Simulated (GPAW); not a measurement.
Input and output of a self-consistent single point for ZrO₂ (I4mm, 3 atoms in the cell) (GPAW).

Method of the run: PBE, LCAO dzp, GPAW PAW datasets PBE (gpaw-data 1.0.1) (GPAW).

```xyz
3
Lattice="0.0000 2.5577 2.5577 2.5577 0.0000 2.5577 2.5577 2.5577 0.0000" Properties=species:S:1:pos:R:3 pbc="T T T"
Zr     0.0000     0.0000     0.0500
O      1.2789     1.2789     1.2789
O      3.8366     3.8366     3.8366
```

Reference input (self-consistent single point, DFT PBE, LCAO dzp, GPAW PAW datasets PBE (gpaw-data 1.0.1)): mode = lcao; h = 0.18 Å; basis = dzp; xc = PBE; kpts = 4 4 4; mesh shift (steps) = 0 0 0; occupations.name = fermi-dirac; occupations.width = 0.01 eV; convergence.density = 1e-05 e/electron; symmetry.symmorphic = false; symmetry.tolerance = 0.0005; maxiter = 150. This run's input differs from it in these lines:

```diff
@@ -16,3 +16,3 @@
             xc='PBE',
-            kpts={'size': (4, 4, 4), 'gamma': True},
+            kpts=(4, 4, 4),
             occupations={'name': 'fermi-dirac', 'width': 0.01},
```

Output, abridged:

```
     iter     time        total  log10-change:
                         energy   eigst   dens
iter:   1 --:--:--   -28.705130        c
iter:   2 --:--:--   -27.933184        c -0.97
iter:   3 --:--:--   -26.008978        c -1.02
iter:   4 --:--:--   -26.817911        c -1.41
iter:   5 --:--:--   -26.020217        c -1.19
iter:   6 --:--:--   -26.030151        c -2.22
iter:   7 --:--:--   -26.000623        c -2.08
iter:   8 --:--:--   -26.000622        c -3.56
iter:   9 --:--:--   -26.000621c       c -3.61
iter:  10 --:--:--   -26.000606c       c -3.74
iter:  11 --:--:--   -26.000606c       c -4.55
iter:  12 --:--:--   -26.000606c       c -4.78
iter:  13 --:--:--   -26.000606c       c -5.54c
Converged after 13 iterations.

Dipole moment: (-1.050171, -1.050171, -1.981905) |e|*Ang

Energy contributions relative to reference atoms: (reference = -101975.275837)

Kinetic:        +26.394125
Potential:      -29.492184
External:        +0.000000
XC:             -24.054068
Entropy (-ST):   -0.000000
Local:           +1.151521
SIC:             +0.000000
--------------------------
Free energy:    -26.000606
Extrapolated:   -26.000606

Showing only first 2 kpts
 Kpt  Band  Eigenvalues  Occupancy
  0    10      7.28758    2.00000
  0    11      7.34937    2.00000
  0    12     11.73060    0.00000
  0    13     12.07586    0.00000

  1    10      6.30105    2.00000
  1    11      7.22520    2.00000
  1    12     11.86372    0.00000
  1    13     12.41778    0.00000

Fermi level: 8.76412

Gap: 3.776 eV
Transition (v -> c):
  (s=0, k=11, n=11, [0.38, -0.12, 0.38]) -> (s=0, k=4, n=12, [0.12, 0.12, 0.12])
Direct/indirect transitions are different
Direct gap: 4.135 eV
Transition at: (s=0, k=11, n=11, [0.38, -0.12, 0.38])
Energy (eV): -26.000606

Forces in eV/Ang:
  0 Zr    0.00000    0.00000   -0.22756
  1 O     0.00000    0.00000    0.15251
  2 O    -0.00000    0.00000    0.15251
```

The run converged in 13 iterations. Against the reference run the free energy goes down by 1.8 meV/atom, the largest force hardly changes (0.226 to 0.228 eV/Å) and the gap on the mesh goes from 3.128 to 3.776 eV. The full log also holds: “Note: your k-points are not as symmetric as your crystal!”.

The starting cell has typed, rounded lattice constants, without a prior relaxation at this level. Its lattice was rescaled by up to half a per cent. The cell is cubic fluorite ZrO₂ with the Zr atom moved 0.05 Å off its site on purpose, which lowers the symmetry to I4mm. Values carry the incompleteness of an atom-centred basis. Another mesh or the band path of this cell gives a smaller gap, so this value is not converged in the mesh.

Cost on one core of a shared machine: roughly 6 min.
